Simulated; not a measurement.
FeS2, point defects

Start from a 24-atom supercell of FeS$_{2}$ (space group Pnnm, No. 58; non-magnetic) at its relaxed geometry.

```
FeS2
1.0
    4.36746    -5.33315     0.00000
    4.36746     5.33315     0.00000
   -4.36746     0.00000     6.68897
Fe S
8 16
Cartesian
  2.18373   2.66658   1.67224
  2.18373   2.66658   5.01673
  2.18373  -2.66658   1.67224
  2.18373  -2.66658   5.01673
  0.00000   0.00000   0.00000
  0.00000   0.00000   3.34448
  4.36746   0.00000   0.00000
  4.36746   0.00000   3.34448
  3.08860   4.66331   1.67224
 -1.27886  -0.66984   5.01673
  3.08860  -0.66984   1.67224
  3.08860  -0.66984   5.01673
  5.27233  -1.99673   0.00000
  0.90487   3.33642   3.34448
  5.27233   3.33642   0.00000
  0.90487  -1.99673   3.34448
  3.46259   1.99673   0.00000
  3.46259   1.99673   3.34448
  3.46259  -3.33642   0.00000
  3.46259  -3.33642   3.34448
  1.27886   0.66984   1.67224
  1.27886   0.66984   5.01673
  5.64633   0.66984   1.67224
  1.27886  -4.66331   5.01673
```

One neutral defect a cell, atoms relaxed at fixed cell.

Calculations: PBEsol, PAW, 420 eV (without spin-orbit coupling), earlier PAW set.

```tsv
change	gap of the supercell	largest displacement of a host atom from its site in the perfect cell	pressure
perfect supercell	0.96 eV	–	0.0 GPa
Te on a S site	0.77 eV	0.16 Å	?
Hg on a Fe site	0.09 eV	0.27 Å	?
Li interstitial (started 2.02 Å from the nearest host atom)	zero	?	5.9 GPa
```

Some entries are withheld; estimate them.


- Te on a S site, pressure: 6.5 GPa
- Hg on a Fe site, pressure: 12.3 GPa
- Li interstitial (started 2.02 Å from the nearest host atom), largest displacement of a host atom from its site in the perfect cell: 0.14 Å

Other magnetic orders, which the real material may have, were not ruled out. In so small a cell the defect repeats every few ångströms: this is an ordered compound, not a dilute defect. A case with no gap was solved on a k-mesh chosen for an insulator, which is coarse for it. With Hg and Te present, leaving out spin-orbit coupling can change the band edges. Starting moments died away, wholly or in part, for Te on a S site, the base, Hg on a Fe site and Li interstitial (started 2.02 Å from the nearest host atom); another magnetic solution may exist. Spin-polarised in the final run: Te on a S site, Hg on a Fe site and Li interstitial (started 2.02 Å from the nearest host atom); the other runs are not.
